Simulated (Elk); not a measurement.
Worked example: self-consistent single point of Mo (Im-3m, 1 atom in the cell) in Elk.

Computed with LDA (PW92), all-electron FP-LAPW, Elk's shipped species files, APW+lo basis with extra local orbitals (Elk).

The change in words: lattice scaled by 0.98; gmaxvr: 16 1/bohr → 4.4 1/bohr. Reference geometry:
```
Mo
1.0
   -1.56713     1.56713     1.56713
    1.56713    -1.56713     1.56713
    1.56713     1.56713    -1.56713
Mo
1
Direct
  0.00000   0.00000   0.00000
```

Reference input (self-consistent single point, DFT, LDA (PW92), all-electron FP-LAPW, Elk's shipped species files, APW+lo basis with extra local orbitals): xctype = 3; rgkmax = 7.5; stype = 3; swidth = 0.00367493 Ha; ngridk = 11 11 11; gmaxvr = 16 1/bohr; nxlo = 2; lorbcnd = true; rmtscf = 0.93; lmaxi = 2. This run's input differs from it in these lines:

```diff
@@ -10,3 +10,3 @@
 gmaxvr
-  16.0
+  4.4
 
@@ -31,5 +31,5 @@
 avec
-   -2.9614370531    2.9614370531    2.9614370531
-    2.9614370531   -2.9614370531    2.9614370531
-    2.9614370531    2.9614370531   -2.9614370531
+   -2.9022073671    2.9022073671    2.9022073671
+    2.9022073671   -2.9022073671    2.9022073671
+    2.9022073671    2.9022073671   -2.9022073671
```

Log, with long lists cut:

```
│ Self-consistent loop started │
│ Loop number : 1 │
 total energy                :     -4047.36023624
│ Loop number : 2 │
 total energy                :     -4047.60636210
RMS change in Kohn-Sham potential (target) :   0.7447940320E-01 (  0.1000000000E-05)
Absolute change in total energy (target)   :   0.2461258582     (  0.1000000000E-03)
│ Loop number : 3 │
 total energy                :     -4047.72304393
RMS change in Kohn-Sham potential (target) :   0.7354869973E-01 (  0.1000000000E-05)
Absolute change in total energy (target)   :   0.1782132949     (  0.1000000000E-03)
│ Loop number : 4 │
   [... lines left out ...]
Absolute change in total energy (target)   :    24.27114742     (  0.1000000000E-03)
│ Loop number : 198 │
 total energy                :     -4070.33367057
RMS change in Kohn-Sham potential (target) :   0.8779900841     (  0.1000000000E-05)
Absolute change in total energy (target)   :    47.78921235     (  0.1000000000E-03)
│ Loop number : 199 │
 total energy                :     -4059.82373284
RMS change in Kohn-Sham potential (target) :   0.7953992615     (  0.1000000000E-05)
Absolute change in total energy (target)   :    1.437365360     (  0.1000000000E-03)
│ Loop number : 200 │
Reached self-consistent loops maximum

Energies :
 Fermi                       :     0.128416827311
 total energy                :     -3256.78536998

Density of states at Fermi energy :    15.21435769
 (states/Hartree/unit cell)

Estimated indirect band gap :   0.1953120712E-03
 from k-point     45 to k-point     36
Estimated direct band gap   :   0.5336270355E-01
 at k-point     47

Charges :
 core                        :    28.00000000
 valence                     :    14.00000000
 interstitial                :    1.449597280
 muffin-tins (core leakage)
  species :    1 (Mo)
   atom    1                 :    40.55040272     (  0.5312620118E-02)
 total in muffin-tins        :    40.55040272
 total calculated charge     :    41.92067442
 total charge                :    42.00000000
 error                       :   0.7932558236E-01

│ Self-consistent loop stopped │
```

The run ended unconverged after 200 iterations, with the total energy still jumping by hundreds of hartree, so its last energies, Fermi level and gaps have no physical meaning. Elk raised the requested gmaxvr of 4.4 1/bohr to 6.2 1/bohr, twice the largest |G+k| of the basis. The reference run, at 16 1/bohr, converged in 15 iterations.

The starting cell has typed, rounded lattice constants, without a prior relaxation at this level. Its lattice was rescaled by up to half a per cent. For this run, on top of that: lattice scaled by 0.98. Values depend on the basis (sphere radii, cutoffs, local orbitals), which need not be converged. The integrated charge misses the electron count noticeably, a sign of a weak basis or grid.

These are the values that this program gave, and no reference: the self-consistent loop never settled.

Cost on one core of a shared machine: roughly 80 s.
